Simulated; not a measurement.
## Si, response to strain

The reference is Si in the diamond structure (space group Fd-3m, No. 227; a = 5.470 Å). Axes: x, y, z lie along the cube axes.

Strains are applied to the cell and any free atomic positions relax.

Level of theory: PBE (PAW; 420 eV plane waves; no spin-orbit coupling).

Notes on the quantities. energy relative to the base: free energy F.

```csv
uniaxial strain ε_zz (%),energy relative to the base (meV/atom)
0,0.0
0.5,0.2
1,?
1.5,2.2
2,3.9
2.5,6.0
3,8.6
```

Task: Fit ΔE = Aε² + Bε³ (ε in %) to the rows shown and predict the withheld row.

Result: Least squares on the printed values gives A = 1.000 and B = -0.015 meV/atom (largest residual 0.0 meV/atom); this predicts 1.0 meV/atom, and the run gives 1.0 meV/atom, in agreement.

Whether these cells are dynamically stable was not tested.
